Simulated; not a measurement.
```
CELL_PARAMETERS angstrom
      3.26561     0.00000     0.00000
      0.00000     4.61815     0.00000
      0.00000     0.00000    22.07839
ATOMIC_POSITIONS crystal
  Al 0.00000 0.99495 0.99822
  N  0.50000 0.21990 0.99970
  Al 0.50000 0.48447 0.06637
  N  0.00000 0.72753 0.06561
  Al 0.00000 0.98393 0.13550
  N  0.50000 0.22833 0.13578
  Al 0.50000 0.48333 0.20484
  N  0.00000 0.72811 0.20484
  Al 0.00000 0.98393 0.27417
  N  0.50000 0.22833 0.27389
  Al 0.50000 0.48447 0.34331
  N  0.00000 0.72753 0.34406
  Al 0.00000 0.99495 0.41145
  N  0.50000 0.21990 0.40998
  Zn 0.50000 0.49418 0.47971
  O  0.00000 0.77429 0.48082
  Zn 0.00000 0.02058 0.55671
  O  0.50000 0.27215 0.55766
  Zn 0.50000 0.52292 0.63095
  O  0.00000 0.77313 0.63066
  Zn 0.00000 0.02307 0.70484
  O  0.50000 0.27278 0.70484
  Zn 0.50000 0.52292 0.77872
  O  0.00000 0.77313 0.77902
  Zn 0.00000 0.02058 0.85297
  O  0.50000 0.27215 0.85202
  Zn 0.50000 0.49418 0.92997
  O  0.00000 0.77429 0.92885
```

Values marked by level come from PBE (plane waves to 420 eV, PAW); HSE06 (plane waves to 420 eV, PAW). Geometries and values that name no level are of the first. Spin–orbit coupling is left out; PBE gaps are too small against experiment. Its k-point mesh 7×5×1, Fermi–Dirac width 0.01 eV. HSE06 ran on meshes of its own (6×4×7, 6×4×6); its edges and gaps are taken over the mesh and over extra points off it, mostly where PBE has its edges.

**Question.** This cell holds two materials in layers. Name them, and give its gap and band alignment.

**Answer.** A (110) superlattice of 7 layers of AlN and 7 of ZnO (both in the zinc blende type), in-plane lattice that of ZnO; the cell holds Al7N7Zn7O7 (AlN and ZnO held in this type, which need not be the stable form). Offsets are the edge of ZnO less that of AlN.
| Quantity | Result |
|---|---|
| strain of bulk AlN held on this lattice, in plane and along the normal | +4.89 %, then -1.77 % |
| PBE gap of the superlattice over the mesh and listed points off it | 1.23 eV |
| valence offset, ZnO less AlN (PBE) | -0.27 eV |
| valence offset, ZnO less AlN (HSE06 edges on the PBE line-up) | -0.61 eV |
